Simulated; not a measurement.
## TlInTe2: carrier doping

Consider TlInTe2 (space group I4/mcm, No. 140).

```yaml
crystal:
  lattice:
    - [-4.20147, 4.20147, 3.56629]
    - [4.20147, -4.20147, 3.56629]
    - [4.20147, 4.20147, -3.56629]
  atoms:
    - { symbol: Tl, position: [0.75000, 0.75000, 0.00000] }
    - { symbol: Tl, position: [0.25000, 0.25000, 0.00000] }
    - { symbol: In, position: [0.75000, 0.25000, 0.50000] }
    - { symbol: In, position: [0.25000, 0.75000, 0.50000] }
    - { symbol: Te, position: [0.18461, 0.68461, 0.86922] }
    - { symbol: Te, position: [0.81539, 0.31539, 0.13078] }
    - { symbol: Te, position: [0.68461, 0.81539, 0.50000] }
    - { symbol: Te, position: [0.31539, 0.18461, 0.50000] }
```

Carriers are added at fixed cell with a uniform background; the Fermi–Dirac width is that of 300 K.

Calculations: PBEsol (PAW, no SOC).

Notes on the quantities. Fermi level from band edge: Fermi level relative to the doped band's edge (positive inside the band; to 0.05 eV).

| case | Fermi level from band edge | gap between the host's bands | largest internal atomic displacement |
|---|---|---|---|
| undoped | – | 0.27 eV | – |
| electrons 2.0×10^21 cm⁻³ | +0.45 eV | 0.20 eV | 0.032 Å |
| electrons 3.0×10^21 cm⁻³ | +0.55 eV | 0.16 eV | 0.047 Å |
| electrons 7.0×10^21 cm⁻³ | +0.85 eV | zero | 0.121 Å |
| holes 2.0×10^21 cm⁻³ | +0.70 eV | 0.31 eV | – |
| holes 3.0×10^21 cm⁻³ | +0.75 eV | 0.32 eV | 0.015 Å |
| holes 7.0×10^21 cm⁻³ | +0.95 eV | 0.33 eV | 0.036 Å |

Charged cell with a jellium background: band edges are those of the host's band count, energies are not comparable with the neutral cell, and many-body gap narrowing is missing. Spin-orbit coupling, missing from the scalar runs, can matter with Te and Tl. No phonon test of stability was made. All final runs are without spin polarisation. Gaps under 0.05 eV, about the width of the smearing, are given as zero. A zero or small gap of TlInTe2 can be the functional's error rather than a property of the material.
